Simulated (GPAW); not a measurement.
GPAW 25.7.0, DFT, PBE, plane waves, PAW datasets of gpaw-data 1.0.1: rutile TiO2 (Ti4O8), 12 atoms. Basis and mesh were picked for this test and aren't claimed converged.

```
Property                                                               Value
-------------------------------------------  -------------------------------
cell                                         9.19, 4.59, 2.96 Å; 90, 90, 90°
task                                                                     scf
mode.name                                                                 pw
mode.ecut                                                             500 eV
xc                                                                       PBE
k mesh                                                                 4×6×6
kpts.gamma                                                              true
occupations.name                                                 fermi-dirac
occupations.width                                                   0.001 eV
convergence.density (electrons an electron)                            1e-05
maxiter                                                                  150
parallel.kpt                                                              48
parallel.band                                                              1
parallel.domain                                                            1
parallel.sl_auto                                                       false
parallel.augment_grids                                                  true
mixer.backend                                                pulay (default)
mixer.method                                              separate (default)
mixer.beta                                                    0.05 (default)
mixer.nmaxold                                                    5 (default)
mixer.weight                                                    50 (default)
convergence.eigenstates (eV² an electron)                    4e-08 (default)
convergence.energy (eV an electron)                         0.0005 (default)
k-points after symmetry                                                   56
bands                                                                     62
electrons                                                                 96
plane waves                                                             3212
coarse grid                                                         48*24*16
symmetry operations                                                        4
```

Machine A. It runs on a single node (AMD EPYC (Zen 5), 96 cores on 1 socket, no SMT, 12 L3 cache groups).

Machine B. Machine: one whole node, Intel Xeon 6 (Granite Rapids), 96 cores on 1 socket, 2 hardware threads a core, 3 L3 cache groups, 3 NUMA nodes.

Wall times, medians of two to five repeats, each run alone on the node (launch to exit). Unless noted, each process is bound to its own block of adjacent cores. The build: conda-forge: Open MPI, OpenMP, OpenBLAS, FFTW, ScaLAPACK, ELPA; another build can shift the numbers. Scratch files lie in a memory file system.

All on 48 ranks. Base settings, kept where nothing else is said: eigensolver.name = dav (default), eigensolver.niter = 2 (default), eigensolver.blocksize = not set. On machine A:

| run | wall time on A |
|---|---|
| the base settings | 17 s |
| eigensolver.niter = 1 | 12 s |
| eigensolver.name = rmm-diis, eigensolver.niter = 5 | 29 s |
| eigensolver.niter = 4 | 16 s |
| eigensolver.name = rmm-diis, eigensolver.niter = 3 (default), eigensolver.blocksize = 32 | 17 s |
| eigensolver.niter = 3 | 16 s |

Task: What do these runs take on the other node, and does the best choice change?

Result: 
```
run                                                                                          A     B  B over A
----------------------------------------------------------------------------------------  ----  ----  --------
the base settings                                                                         17 s  21 s       1.2
eigensolver.niter = 1                                                                     12 s  14 s       1.2
eigensolver.name = rmm-diis, eigensolver.niter = 5                                        29 s  22 s      0.75
eigensolver.niter = 4                                                                     16 s  18 s       1.1
eigensolver.name = rmm-diis, eigensolver.niter = 3 (default), eigensolver.blocksize = 32  17 s  20 s       1.2
eigensolver.niter = 3                                                                     16 s  17 s       1.1
```

B takes 0.75 to 1.2 times the time of A. The shortest run is eigensolver.niter = 1 on both.
